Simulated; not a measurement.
Starting geometry of a relaxation of a model of amorphous silicon (Si₁₀₀), as a machine-learned potential (CHGNet) left it. It is a model cell: composition and starting density were chosen by hand, and all elements were melted together.

```
Si
1.0
   12.55950     0.00000     0.00000
    0.00000    12.55950     0.00000
    0.00000     0.00000    12.55950
Si
100
Direct
  0.71332   0.58374   0.26977
  0.97705   0.61645   0.16438
  0.89519   0.92520   0.82246
  0.34876   0.10107   0.66836
  0.24572   0.12295   0.03309
  0.62624   0.23362   0.39935
  0.02686   0.50624   0.75184
  0.04221   0.74643   0.61416
  0.99924   0.60340   0.34990
  0.44109   0.36756   0.78802
  0.72421   0.45990   0.98019
  0.68711   0.73346   0.01730
  0.82141   0.51299   0.13247
  0.88035   0.10125   0.11128
  0.92632   0.23715   0.74922
  0.92006   0.05985   0.69648
  0.19223   0.24704   0.90167
  0.50906   0.97550   0.07952
  0.91422   0.61892   0.64423
  0.53813   0.07194   0.37152
  0.89458   0.49066   0.89737
  0.42855   0.99216   0.80427
  0.24337   0.16814   0.37344
  0.19736   0.90940   0.79184
  0.36068   0.76250   0.57347
  0.49991   0.55148   0.81035
  0.06726   0.25814   0.62094
  0.17565   0.56264   0.96359
  0.46799   0.49346   0.40689
  0.21730   0.54290   0.72624
  0.22210   0.22872   0.72066
  0.28428   0.88842   0.46204
  0.76876   0.07618   0.59027
  0.64255   0.68850   0.54985
  0.64361   0.57484   0.69680
  0.32717   0.65276   0.03791
  0.64423   0.12938   0.71487
  0.73315   0.92252   0.26683
  0.36155   0.81895   0.76047
  0.56581   0.47451   0.24795
  0.62000   0.90843   0.41450
  0.71132   0.18984   0.10845
  0.73886   0.27653   0.77528
  0.32320   0.31756   0.47307
  0.58657   0.58169   0.97231
  0.26118   0.77908   0.16009
  0.84380   0.93311   0.01622
  0.17815   0.21006   0.19819
  0.46492   0.54200   0.10422
  0.78399   0.67576   0.76707
  0.00591   0.42816   0.58439
  0.68827   0.40389   0.63996
  0.61340   0.96698   0.80270
  0.65563   0.91384   0.97862
  0.41774   0.09293   0.96742
  0.09743   0.48123   0.10766
  0.11244   0.83481   0.06267
  0.84156   0.50944   0.38810
  0.79783   0.20972   0.46538
  0.94971   0.81354   0.14806
  0.67403   0.31815   0.24101
  0.28200   0.40852   0.90958
  0.21771   0.97533   0.61529
  0.00900   0.24363   0.91369
  0.39996   0.89469   0.20870
  0.04911   0.70591   0.93763
  0.61851   0.05793   0.20073
  0.48264   0.26974   0.94767
  0.28972   0.45788   0.35550
  0.54050   0.34773   0.52116
  0.30145   0.38351   0.65777
  0.49149   0.22428   0.65717
  0.14443   0.98507   0.96089
  0.81774   0.67440   0.48337
  0.04275   0.00409   0.56753
  0.91167   0.95698   0.30924
  0.08247   0.15196   0.46736
  0.23884   0.38549   0.18772
  0.85707   0.66897   0.94134
  0.19935   0.76792   0.33782
  0.48459   0.67575   0.45574
  0.68216   0.75339   0.20631
  0.38331   0.38292   0.06516
  0.75804   0.89520   0.54352
  0.04220   0.81217   0.78666
  0.85673   0.36917   0.24535
  0.52318   0.78330   0.30493
  0.97461   0.06494   0.95415
  0.74146   0.85311   0.72759
  0.83346   0.38471   0.52663
  0.93334   0.13869   0.36019
  0.67035   0.28388   0.95208
  0.01380   0.79640   0.33183
  0.98228   0.22769   0.20490
  0.20502   0.65807   0.58122
  0.35808   0.01942   0.34967
  0.34309   0.65130   0.83953
  0.96006   0.37566   0.03441
  0.94211   0.86233   0.49387
  0.17584   0.59461   0.40984
```

These are PBE, scalar-relativistic without spin-orbit coupling (plane waves to 420 eV, PAW) values and carry that method's errors. Sampling: one k-point at (1/4, 1/4, 1/4); Fermi-Dirac width 0.05 eV; no spin polarisation. One k-point is coarse where levels lie close to the Fermi energy, as here: forces can move by some tenths of an eV/Å on a denser mesh. The cell may change its shape at fixed volume.

Cut-offs for bonds: Si-Si 2.68 Å.

Task: What does the relaxation do?

Result: The energy falls by 45 meV/atom in 31 steps, and the largest force component goes from 0.76 to 0.020 eV/Å. The calculation finished and met its thresholds. Stress components of up to 1.2 GPa stay. Mean coordination at one set of cut-offs (metal atoms count anions alone where O, N, F or Cl are present): Si 4.02 to 4.04. A later run seeded with moments lost them.

Task: How do the atoms move (Å, apart from the cell's own change and a common shift)?

Result: 
```json
[
 {"atom": "Si58", "dx": "0.98", "dy": "-0.71", "dz": "0.45"},
 {"atom": "Si44", "dx": "-0.97", "dy": "0.31", "dz": "0.18"},
 {"atom": "Si89", "dx": "-0.62", "dy": "-0.38", "dz": "-0.66"},
 {"atom": "Si51", "dx": "0.75", "dy": "-0.18", "dz": "-0.44"},
 {"atom": "Si74", "dx": "-0.11", "dy": "-0.75", "dz": "-0.25"},
 {"atom": "Si76", "dx": "-0.02", "dy": "0.51", "dz": "-0.50"},
 {"atom": "Si93", "dx": "0.03", "dy": "0.63", "dz": "-0.32"},
 {"atom": "Si90", "dx": "0.15", "dy": "-0.27", "dz": "0.55"},
 {"atom": "Si9", "dx": "-0.27", "dy": "0.24", "dz": "0.17"},
 {"atom": "Si7", "dx": "-0.05", "dy": "0.00", "dz": "-0.39"},
 {"atom": "Si54", "dx": "-0.15", "dy": "-0.29", "dz": "-0.21"},
 {"atom": "Si11", "dx": "0.31", "dy": "-0.18", "dz": "-0.12"},
 {"atom": "Si47", "dx": "-0.26", "dy": "-0.20", "dz": "0.17"},
 {"atom": "Si100", "dx": "-0.09", "dy": "0.33", "dz": "-0.09"},
 {"atom": "Si38", "dx": "0.14", "dy": "-0.07", "dz": "-0.31"},
 {"atom": "Si17", "dx": "-0.23", "dy": "0.17", "dz": "0.19"},
 {"atom": "Si60", "dx": "0.05", "dy": "-0.24", "dz": "-0.23"},
 {"atom": "Si45", "dx": "0.16", "dy": "-0.25", "dz": "-0.12"},
 {"atom": "Si21", "dx": "0.27", "dy": "-0.09", "dz": "-0.15"},
 {"atom": "Si71", "dx": "-0.24", "dy": "0.03", "dz": "0.21"},
 {"atom": "Si41", "dx": "0.19", "dy": "0.12", "dz": "-0.21"},
 {"atom": "Si43", "dx": "-0.26", "dy": "-0.16", "dz": "0.01"},
 {"atom": "Si27", "dx": "-0.29", "dy": "-0.10", "dz": "0.01"},
 {"atom": "Si31", "dx": "-0.26", "dy": "0.10", "dz": "0.12"},
 {"atom": "Si40", "dx": "0.22", "dy": "0.14", "dz": "0.12"},
 {"atom": "Si1", "dx": "0.22", "dy": "0.12", "dz": "0.13"},
 {"atom": "Si14", "dx": "0.25", "dy": "-0.13", "dz": "0.02"},
 {"atom": "Si3", "dx": "-0.03", "dy": "0.08", "dz": "0.26"},
 {"atom": "Si64", "dx": "-0.27", "dy": "-0.02", "dz": "0.03"},
 {"atom": "Si84", "dx": "0.14", "dy": "0.03", "dz": "-0.23"},
 {"atom": "Si96", "dx": "0.11", "dy": "0.13", "dz": "0.20"},
 {"atom": "Si12", "dx": "0.03", "dy": "-0.23", "dz": "-0.13"},
 {"atom": "Si15", "dx": "-0.26", "dy": "-0.03", "dz": "-0.01"},
 {"atom": "Si28", "dx": "0.08", "dy": "0.08", "dz": "0.24"},
 {"atom": "Si91", "dx": "-0.03", "dy": "0.25", "dz": "-0.08"},
 {"atom": "Si37", "dx": "-0.16", "dy": "-0.09", "dz": "-0.18"},
 {"atom": "Si86", "dx": "0.17", "dy": "-0.01", "dz": "0.19"},
 {"atom": "Si77", "dx": "-0.16", "dy": "-0.19", "dz": "0.05"},
 {"atom": "Si16", "dx": "-0.21", "dy": "-0.07", "dz": "0.13"},
 {"atom": "Si30", "dx": "-0.09", "dy": "0.19", "dz": "0.14"},
 {"atom": "Si98", "dx": "0.20", "dy": "0.15", "dz": "0.02"},
 {"atom": "Si80", "dx": "-0.02", "dy": "0.25", "dz": "-0.04"},
 {"atom": "Si42", "dx": "0.18", "dy": "-0.13", "dz": "0.07"},
 {"atom": "Si49", "dx": "0.21", "dy": "-0.11", "dz": "-0.02"},
 {"atom": "Si52", "dx": "-0.13", "dy": "-0.04", "dz": "0.18"},
 {"atom": "Si53", "dx": "-0.05", "dy": "-0.07", "dz": "-0.21"},
 {"atom": "Si23", "dx": "-0.12", "dy": "0.05", "dz": "0.19"},
 {"atom": "Si72", "dx": "-0.19", "dy": "0.04", "dz": "-0.11"},
 {"atom": "Si56", "dx": "0.14", "dy": "0.00", "dz": "0.17"},
 {"atom": "Si78", "dx": "0.16", "dy": "-0.01", "dz": "0.14"},
 {"atom": "Si75", "dx": "-0.19", "dy": "-0.07", "dz": "0.05"},
 {"atom": "Si79", "dx": "0.16", "dy": "-0.07", "dz": "-0.10"},
 {"atom": "Si46", "dx": "0.09", "dy": "0.18", "dz": "-0.03"},
 {"atom": "Si4", "dx": "-0.18", "dy": "0.08", "dz": "0.04"},
 {"atom": "Si26", "dx": "-0.06", "dy": "-0.19", "dz": "-0.02"},
 {"atom": "Si99", "dx": "0.13", "dy": "-0.10", "dz": "-0.10"},
 {"atom": "Si13", "dx": "0.11", "dy": "-0.15", "dz": "0.05"},
 {"atom": "Si19", "dx": "-0.14", "dy": "0.00", "dz": "-0.13"},
 {"atom": "Si48", "dx": "0.08", "dy": "0.11", "dz": "0.14"},
 {"atom": "Si94", "dx": "0.12", "dy": "0.08", "dz": "-0.12"},
 {"atom": "Si69", "dx": "-0.03", "dy": "0.15", "dz": "0.11"},
 {"atom": "Si8", "dx": "-0.18", "dy": "-0.04", "dz": "-0.02"},
 {"atom": "Si97", "dx": "0.07", "dy": "0.08", "dz": "0.15"},
 {"atom": "Si61", "dx": "0.17", "dy": "0.01", "dz": "0.07"},
 {"atom": "Si92", "dx": "0.09", "dy": "-0.06", "dz": "0.14"},
 {"atom": "Si66", "dx": "0.13", "dy": "0.03", "dz": "-0.12"},
 {"atom": "Si20", "dx": "0.13", "dy": "0.12", "dz": "-0.03"},
 {"atom": "Si10", "dx": "-0.08", "dy": "-0.10", "dz": "0.12"},
 {"atom": "Si87", "dx": "-0.02", "dy": "0.15", "dz": "0.09"},
 {"atom": "Si57", "dx": "0.08", "dy": "0.07", "dz": "-0.13"},
 {"atom": "Si63", "dx": "-0.13", "dy": "0.11", "dz": "0.00"},
 {"atom": "Si65", "dx": "-0.01", "dy": "0.17", "dz": "0.03"},
 {"atom": "Si36", "dx": "0.11", "dy": "-0.03", "dz": "0.12"},
 {"atom": "Si88", "dx": "0.10", "dy": "-0.01", "dz": "-0.14"},
 {"atom": "Si70", "dx": "-0.01", "dy": "0.12", "dz": "0.11"},
 {"atom": "Si68", "dx": "0.08", "dy": "-0.09", "dz": "0.10"},
 {"atom": "Si73", "dx": "0.13", "dy": "0.08", "dz": "0.01"},
 {"atom": "Si50", "dx": "-0.03", "dy": "0.15", "dz": "-0.02"},
 {"atom": "Si5", "dx": "-0.03", "dy": "0.14", "dz": "0.04"},
 {"atom": "Si2", "dx": "-0.07", "dy": "-0.06", "dz": "0.11"},
 {"atom": "Si33", "dx": "0.00", "dy": "-0.06", "dz": "-0.13"},
 {"atom": "Si62", "dx": "-0.10", "dy": "0.05", "dz": "0.07"},
 {"atom": "Si67", "dx": "0.05", "dy": "-0.05", "dz": "-0.11"},
 {"atom": "Si82", "dx": "-0.07", "dy": "-0.06", "dz": "-0.10"},
 {"atom": "Si32", "dx": "0.08", "dy": "0.08", "dz": "0.04"},
 {"atom": "Si59", "dx": "-0.01", "dy": "0.02", "dz": "0.12"},
 {"atom": "Si85", "dx": "-0.03", "dy": "0.11", "dz": "-0.03"},
 {"atom": "Si6", "dx": "0.00", "dy": "0.11", "dz": "0.04"},
 {"atom": "Si34", "dx": "0.00", "dy": "-0.09", "dz": "0.07"},
 {"atom": "Si22", "dx": "-0.07", "dy": "0.00", "dz": "-0.07"},
 {"atom": "Si95", "dx": "-0.06", "dy": "0.07", "dz": "0.03"},
 {"atom": "Si35", "dx": "0.01", "dy": "0.01", "dz": "0.10"},
 {"atom": "Si25", "dx": "-0.06", "dy": "0.02", "dz": "0.06"},
 {"atom": "Si39", "dx": "0.00", "dy": "-0.01", "dz": "0.07"},
 {"atom": "Si29", "dx": "0.00", "dy": "0.01", "dz": "0.07"},
 {"atom": "Si18", "dx": "-0.01", "dy": "-0.05", "dz": "-0.04"},
 {"atom": "Si24", "dx": "-0.01", "dy": "0.01", "dz": "-0.05"},
 {"atom": "Si83", "dx": "0.03", "dy": "0.03", "dz": "0.00"},
 {"atom": "Si81", "dx": "0.00", "dy": "0.01", "dz": "0.02"},
 {"atom": "Si55", "dx": "0.01", "dy": "-0.01", "dz": "0.00"}
]
```
